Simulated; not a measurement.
Starting geometry of a relaxation of a model of amorphous In9Ga9Zn9O39Y2, as a machine-learned potential (CHGNet) left it. It is a model cell: composition and starting density were chosen by hand, and all elements were melted together.

```yaml
crystal:
  lattice:
    - [9.54174, 0.00000, 0.00000]
    - [0.00000, 9.54174, 0.00000]
    - [0.00000, 0.00000, 9.54174]
  atoms:
    - { symbol: In, position: [0.88786, 0.31640, 0.43832] }
    - { symbol: In, position: [0.74649, 0.41890, 0.73198] }
    - { symbol: In, position: [0.48150, 0.70198, 0.67910] }
    - { symbol: In, position: [0.44262, 0.52024, 0.98084] }
    - { symbol: In, position: [0.41441, 0.34537, 0.65021] }
    - { symbol: In, position: [0.64426, 0.06311, 0.74206] }
    - { symbol: In, position: [0.10220, 0.86790, 0.44055] }
    - { symbol: In, position: [0.45290, 0.34338, 0.26641] }
    - { symbol: In, position: [0.79311, 0.50460, 0.07326] }
    - { symbol: Ga, position: [0.17816, 0.18686, 0.37361] }
    - { symbol: Ga, position: [0.57236, 0.84610, 0.02953] }
    - { symbol: Ga, position: [0.26434, 0.19131, 0.98644] }
    - { symbol: Ga, position: [0.15633, 0.59088, 0.16095] }
    - { symbol: Ga, position: [0.98923, 0.20900, 0.11914] }
    - { symbol: Ga, position: [0.28159, 0.91146, 0.15814] }
    - { symbol: Ga, position: [0.82631, 0.76250, 0.84568] }
    - { symbol: Ga, position: [0.29042, 0.98319, 0.73041] }
    - { symbol: Ga, position: [0.73621, 0.82118, 0.50906] }
    - { symbol: Zn, position: [0.09664, 0.28943, 0.73800] }
    - { symbol: Zn, position: [0.48353, 0.64357, 0.32593] }
    - { symbol: Zn, position: [0.92331, 0.60730, 0.40944] }
    - { symbol: Zn, position: [0.62686, 0.19686, 0.05032] }
    - { symbol: Zn, position: [0.00754, 0.00273, 0.91560] }
    - { symbol: Zn, position: [0.93353, 0.81027, 0.13818] }
    - { symbol: Zn, position: [0.79514, 0.05952, 0.29505] }
    - { symbol: Zn, position: [0.22267, 0.51798, 0.48325] }
    - { symbol: Zn, position: [0.92782, 0.06297, 0.61012] }
    - { symbol: O, position: [0.47420, 0.72898, 0.91690] }
    - { symbol: O, position: [0.55507, 0.78440, 0.45035] }
    - { symbol: O, position: [0.72922, 0.33836, 0.94929] }
    - { symbol: O, position: [0.10405, 0.35655, 0.43746] }
    - { symbol: O, position: [0.42687, 0.54154, 0.51742] }
    - { symbol: O, position: [0.88400, 0.56365, 0.84333] }
    - { symbol: O, position: [0.21854, 0.55229, 0.98482] }
    - { symbol: O, position: [0.78377, 0.49639, 0.50425] }
    - { symbol: O, position: [0.00866, 0.79872, 0.92434] }
    - { symbol: O, position: [0.98477, 0.10383, 0.39780] }
    - { symbol: O, position: [0.74777, 0.74891, 0.03639] }
    - { symbol: O, position: [0.25378, 0.99183, 0.98632] }
    - { symbol: O, position: [0.96133, 0.58810, 0.19373] }
    - { symbol: O, position: [0.84528, 0.97037, 0.77981] }
    - { symbol: O, position: [0.46745, 0.97290, 0.64333] }
    - { symbol: O, position: [0.14335, 0.78636, 0.21475] }
    - { symbol: O, position: [0.12710, 0.00360, 0.61794] }
    - { symbol: O, position: [0.30217, 0.17984, 0.78421] }
    - { symbol: O, position: [0.60288, 0.15809, 0.25557] }
    - { symbol: O, position: [0.05870, 0.20735, 0.93185] }
    - { symbol: O, position: [0.59250, 0.02238, 0.95251] }
    - { symbol: O, position: [0.21748, 0.44418, 0.70147] }
    - { symbol: O, position: [0.42162, 0.29840, 0.04435] }
    - { symbol: O, position: [0.86226, 0.31843, 0.21199] }
    - { symbol: O, position: [0.90704, 0.02624, 0.11971] }
    - { symbol: O, position: [0.91060, 0.26512, 0.66173] }
    - { symbol: O, position: [0.88099, 0.81184, 0.37624] }
    - { symbol: O, position: [0.57669, 0.51820, 0.17797] }
    - { symbol: O, position: [0.27888, 0.78679, 0.72308] }
    - { symbol: O, position: [0.53079, 0.49465, 0.77935] }
    - { symbol: O, position: [0.72640, 0.01944, 0.49975] }
    - { symbol: O, position: [0.37166, 0.23297, 0.44122] }
    - { symbol: O, position: [0.61406, 0.25419, 0.64705] }
    - { symbol: O, position: [0.26261, 0.99825, 0.34286] }
    - { symbol: O, position: [0.17721, 0.22447, 0.17594] }
    - { symbol: O, position: [0.46613, 0.85838, 0.19597] }
    - { symbol: O, position: [0.30351, 0.52722, 0.27227] }
    - { symbol: O, position: [0.70745, 0.74611, 0.68702] }
    - { symbol: O, position: [0.08298, 0.66611, 0.53224] }
    - { symbol: Y, position: [0.49275, 0.01375, 0.41041] }
    - { symbol: Y, position: [0.12053, 0.63746, 0.78794] }
```

The numbers are results of PBE, scalar-relativistic without spin-orbit coupling (plane waves to 420 eV, PAW), not measurements. Sampling: the zone centre alone; Fermi-Dirac width 0.02 eV; no spin polarisation. The cell may change its shape at fixed volume.

Neighbours within In-In 3.12 Å, In-Ga 2.90 Å, In-Zn 2.90 Å, In-O 2.76 Å, In-Y 3.43 Å, Ga-Ga 2.68 Å, Ga-Zn 2.68 Å, Ga-O 2.42 Å, Ga-Y 3.21 Å, Zn-Zn 2.68 Å, Zn-O 2.42 Å, Zn-Y 3.21 Å, O-O 1.58 Å, O-Y 2.82 Å, Y-Y 3.74 Å count as bonded. Two cations that share two anions don't count as bonded, nor two that share one unless they lie closer than In-In 3.04 Å, In-Ga 2.82 Å, In-Zn 2.82 Å, In-Y 3.34 Å, Ga-Ga 2.61 Å, Ga-Zn 2.61 Å, Ga-Y 3.12 Å, Zn-Zn 2.61 Å, Zn-Y 3.12 Å, Y-Y 3.64 Å.

Question: What does the relaxation do?

Answer: The energy falls by 18 meV/atom in 16 steps, and the largest force component goes from 0.31 to 0.015 eV/Å. The calculation finished and met its thresholds. Stress components of up to 2.6 GPa stay. Mean coordination at one set of cut-offs (metal atoms count anions alone where O, N, F or Cl are present): In 5.67 to 5.78, Ga 4.33 to 4.44, Zn 4.56 to 4.44, O 3.69 to 3.72, Y 6.50 to 6.50.

Question: Which 6 atoms move most, and how (Å, apart from the cell's own change and a common shift)?

Answer: 
```
atom     dx     dy     dz
----  -----  -----  -----
O32    0.13  -0.58  -0.48
O64    0.13   0.29  -0.34
O31    0.13   0.18  -0.41
Zn25  -0.19   0.32  -0.03
Zn27   0.20   0.22   0.18
O44    0.02  -0.10   0.33
```
